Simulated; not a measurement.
A junction of MgSe and CaS (rock salt type) with the (001) plane, the lattice of BaO, plain interfaces has a valence offset of -0.99 eV and a conduction offset of -0.17 eV (CaS less MgSe; cell of 6/6 layers).

Plane-wave PAW runs of the program at 420 eV without spin–orbit coupling: superlattices relaxed at PBE give the line-up of the potential, and HSE06 the edges of the strained bulks, on coarser meshes and at the points of PBE's edges. Conduction edges are the lowest valleys, and lattices are PBE's, which mostly lie over measured ones. Materials are held in the type named, stable or not, and perovskites are cubic and untilted by symmetry.

The pair is picked from cases where an offset moves by 0.05 eV or more; larger jumps than 0.2 eV per 1 % of strain, or 0.6 eV, are left out as doubtful line-ups.

Q: How do they change on going to the lattice of MgSe, all else kept?

A: The valence offset moves by +0.05 eV to -0.94 eV, and the conduction offset moves by -0.12 eV to -0.29 eV.
